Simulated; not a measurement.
A geometry from early in the relaxation of a constructed model of the (111) surface of fcc Cu, a pseudomorphic layer of Ir in the host's stacking (bottom of the slab: a bare face, its two planes held).

```xyz
7
Lattice="2.5668 0.0000 0.0000 -1.2834 2.2229 0.0000 0.0000 0.0000 29.0000" Properties=species:S:1:pos:R:3 pbc="T T T"
Cu     0.0000     1.4819     8.0433
Cu     1.2834     0.7410    10.1391
Cu     0.0000     0.0000    12.2349
Cu     0.0000     1.4819    14.3307
Cu     1.2834     0.7410    16.4265
Cu     0.0000     0.0000    18.5222
Ir     0.0000     1.4819    20.9567
```

Slab: 7 atoms, 12.9 Å thick at the start with caps and adatoms (thin: gaps and levels are the slab's own); k 17x17x1, smearing 0.1 eV, dipole-corrected; one frame; symmetry of the start imposed; no spin, no spin-orbit, no U.

**Question.** Which of the free atoms feel forces over three tenths of the largest in PBE, and what are they? Held atoms (counted from 1): 1, 2.

**Answer.** 

```json
[
 {"atom": "Ir7", "Fx (eV/Å)": "0.00", "Fy": "0.00", "Fz": "-0.79"},
 {"atom": "Cu6", "Fx (eV/Å)": "0.00", "Fy": "0.00", "Fz": "0.72"}
]
```
